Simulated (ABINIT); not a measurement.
A user runs ABINIT on GaAs (F-43m, 2 atoms in the cell) and asks whether the run is sound. The aim is a self-consistent single point with DFT, PBE, plane waves, norm-conserving pseudopotentials (PseudoDojo nc-sr-05 PBE standard).

Input:

```
# GaAs, PseudoDojo nc-sr-05 PBE standard
pp_dirpath "./"
pseudos "Ga.upf, As.upf"
acell 4.0659912710 4.0659912710 4.0659912710 Angstrom
rprim
        -0.0000000000    0.7071067812    0.7071067812
         0.7071067812    0.0000000000    0.7071067812
         0.7071067812    0.7071067812   -0.0000000000
natom 2
ntypat 2
znucl 31 33
typat 1 2
xred
         0.0000000000    0.0000000000    0.0000000000
         0.2500000000    0.2500000000    0.2500000000
ecut 84 Ry
occopt 3
tsmear 0.03674932
nband 19
kptopt 1
ngkpt 5 5 5
nshiftk 1
shiftk 0 0 0
nstep 80
tolvrs 1.0e-10
prtwf 0
prtden 0
enunit 2
```

Output (repeated stretches shortened):

```
 Symmetries : space group F-4 3 m (#216); Bravais cF (face-center cubic)

 -outvars: echo values of preprocessed input variables --------
            acell      7.6836099609E+00  7.6836099609E+00  7.6836099609E+00 Bohr
             ecut      4.20000000E+01 Hartree
           enunit           2
   [... lines left out ...]
                       2.5000000000E-01  2.5000000000E-01  2.5000000000E-01
            znucl       31.00000   33.00000

== DATASET  1 ==================================================================

 Real(R)+Recip(G) space primitive vectors, cartesian coordinates (Bohr,Bohr^-1):
 R(1)=  0.0000000  5.4331327  5.4331327  G(1)= -0.0920279  0.0920279  0.0920279
 R(2)=  5.4331327  0.0000000  5.4331327  G(2)=  0.0920279 -0.0920279  0.0920279
 R(3)=  5.4331327  5.4331327  0.0000000  G(3)=  0.0920279  0.0920279 -0.0920279
 Unit cell volume ucvol=  3.2076054E+02 bohr^3
 Angles (23,13,12)=  6.00000000E+01  6.00000000E+01  6.00000000E+01 degrees

 getcut: wavevector=  0.0000  0.0000  0.0000  ngfft=  48  48  48
         ecut(hartree)=     42.000   => boxcut(ratio)=   2.14134

12 -101130 2 -1 1902                          pspcod,pspxc,lmax,lloc,mmax
     nproj     2     2     2

12 -101130 2 -1 1358                          pspcod,pspxc,lmax,lloc,mmax
     nproj     2     2     2

   1.50088479E+03                                ecore*ucvol(ha*bohr**3)

_setup2: Arith. and geom. avg. npw (full set) are    4166.744    4166.699
--- !BeginCycle
solver: {iscf: 7, nstep: 80, nline: 4, wfoptalg: 0, }
tolerances: {tolvrs: 1.00E-10, }
...

     iter   Etot(hartree)      deltaE(h)  residm     vres2
 ETOT  1  -180.01484786326    -1.800E+02 1.375E+00 1.932E+03
 ETOT  2  -182.29296756598    -2.278E+00 1.021E-01 2.697E+03
 ETOT  3  -182.54198431590    -2.490E-01 4.566E-02 4.796E+02
 ETOT  4  -182.57324949728    -3.127E-02 2.234E-03 2.033E+02
 ETOT  5  -182.59352936260    -2.028E-02 1.077E-03 1.813E+01
   [... 4 lines left out ...]
 ETOT 10  -182.59552104723    -2.532E-08 1.127E-06 2.259E-07
 ETOT 11  -182.59552104735    -1.162E-10 6.098E-07 1.826E-09
 ETOT 12  -182.59552104741    -6.077E-11 1.074E-06 7.826E-10
 ETOT 13  -182.59552104744    -2.768E-11 6.884E-07 8.798E-12
 At SCF step   13       vres2   =  8.80E-12 < tolvrs=  1.00E-10 =>converged.

 Cartesian components of stress tensor (hartree/bohr^3)
  sigma(1 1)= -1.61453169E-04  sigma(3 2)=  0.00000000E+00
  sigma(2 2)= -1.61453169E-04  sigma(3 1)=  0.00000000E+00
  sigma(3 3)= -1.61453169E-04  sigma(2 1)=  0.00000000E+00

 ----iterations are completed or convergence reached----

 reduced coordinates (array xred) for    2 atoms
       0.000000000000      0.000000000000      0.000000000000
       0.250000000000      0.250000000000      0.250000000000
 cartesian forces (eV/Angstrom) at end:
    1     -0.00000000000000    -0.00000000000000    -0.00000000000000
    2     -0.00000000000000    -0.00000000000000    -0.00000000000000
   [... lines left out ...]
 Fermi (or HOMO) energy (hartree) =   0.14574   Average Vxc (hartree)=  -0.35985
 Fermi (or HOMO) energy (eV) =   3.96577   Average Vxc (eV)=  -9.79201
total_energy        : -1.82595521047438E+02
   [... lines left out ...]
total_energy_eV     : -4.96867681433855E+03
band_energy         : -1.62037621710192E+01
...

-Cartesian components of stress tensor (GPa)         [Pressure=  4.7501E+00 GPa]
- sigma(1 1)= -4.75011543E+00  sigma(3 2)=  0.00000000E+00
- sigma(2 2)= -4.75011543E+00  sigma(3 1)=  0.00000000E+00
- sigma(3 3)= -4.75011543E+00  sigma(2 1)=  0.00000000E+00

 Calculation completed.
```

Problem. Can these results be used? Check the input.

Solution. The run is not sound. The fault is a smearing width that is far too large. A width of many tenths of an electronvolt moves electrons far across the Fermi level or the gap, and the free energy and its derivatives carry a large smearing term. To fix it, use a width small against the gap or band features. The run converged in 13 iterations without an error; against the sound input the free energy goes down by 439 meV/atom and the pressure goes from 0.13 to 4.75 GPa.

The sound input it was made from differs as follows (other fixes are possible):
```diff
-tsmear 0.03674932
+tsmear 0.00367493
```

With that input, the run converged in 13 iterations: free energy E − TS -4967.80 eV; Fermi level (on the code's own zero) 3.72 eV; pressure 0.13 GPa (DFT, PBE, plane waves, norm-conserving pseudopotentials (PseudoDojo nc-sr-05 PBE standard)).

On the sound input: the starting cell comes from a database of computed structures (which also holds hypothetical and non-ambient phases and stackings), without a prior relaxation at this level. The run gives no clean gap (levels at the Fermi energy touch, overlap or are partly filled at this smearing), which alone does not show that the compound is a metal.
